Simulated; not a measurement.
ZrN, thickness series

Take ZrN in the rock salt structure (space group Fm-3m, No. 225) as the base.

```yaml
crystal:
  lattice:
    - [0.00000, 2.29325, 2.29325]
    - [2.29325, 0.00000, 2.29325]
    - [2.29325, 2.29325, 0.00000]
  atoms:
    - { symbol: N, position: [0.00000, 0.00000, 0.00000] }
    - { symbol: Zr, position: [0.50000, 0.50000, 0.50000] }
```

Cartesian axes are those of the cell as printed.

Free-standing slabs (2 atom(s) a layer) normal to the z axis with 15 Å of vacuum; in-plane cell held at bulk.

The values are results of DFT with r2SCAN, PAW potentials and a 500 eV plane-wave cutoff, no SOC, earlier PAW set, not measurements.

Notes on the quantities. layer's space group: with vacuum; excess energy per area of both faces: slab less bulk energy over the cell's area: twice a surface energy; uncertain by up to 0.2 J/m².

```csv
variant,layer's space group,excess energy per area of both faces,thickness between the outermost nuclei,shortest interatomic distance
base,–,–,–,2.293 Å
1 layer,P4/mmm (No. 123),–,–,2.293 Å
2 layers,P4/nmm (No. 129),3.2 J/m²,2.33 Å,2.231 Å
3 layers,P4/mmm (No. 123),3.1 J/m²,4.74 Å,2.157 Å
4 layers,P4/nmm (No. 129),3.2 J/m²,6.93 Å,2.133 Å
5 layers,P4/mmm (No. 123),3.1 J/m²,9.29 Å,2.178 Å
6 layers,P4/nmm (No. 129),3.1 J/m²,11.56 Å,2.135 Å
7 layers,P4/mmm (No. 123),3.2 J/m²,13.85 Å,2.161 Å
```

The excess energy carries the mismatch between the slab's and the bulk's meshes. No phonon test of stability was made. The final runs are not spin-polarised. An odd electron count without spin: ZrN.
